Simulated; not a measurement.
## Response to strain in PtTe2

The parent structure is PtTe$_{2}$ (space group P-3m1, No. 164; a = 4.009 Å, c = 4.960 Å; layered; relaxed with 0.1 eV smearing). Axes: x lies along a and z along c of the hexagonal cell.

Strains are applied to the cell and any free atomic positions relax; under biaxial strain the out-of-plane vector relaxes too.

All numbers come from PBEsol-D3(BJ), PAW, 420 eV (scalar-relativistic without spin-orbit coupling).

| biaxial strain, plane normal [001], relaxed out of plane (%) | out-of-plane strain (%) |
|---|---|
| 0 | 0.00 |
| 0.5 | -0.60 |
| 1 | -1.20 |
| 1.5 | -1.79 |
| 2 | -2.37 |
| 2.5 | ? |
| 3 | -3.53 |

Problem. Fit ε⊥ = −νε + γε² (strains in %) to the rows shown and predict the withheld row.

Solution. Least squares on the printed values gives ν = 1.21 (the biaxial Poisson response) and γ = 0.011 (largest residual 0.00 %); this predicts -2.95 %, and the run gives -2.95 %, in agreement.

Stability against distortions was not tested. All final runs are without spin polarisation.
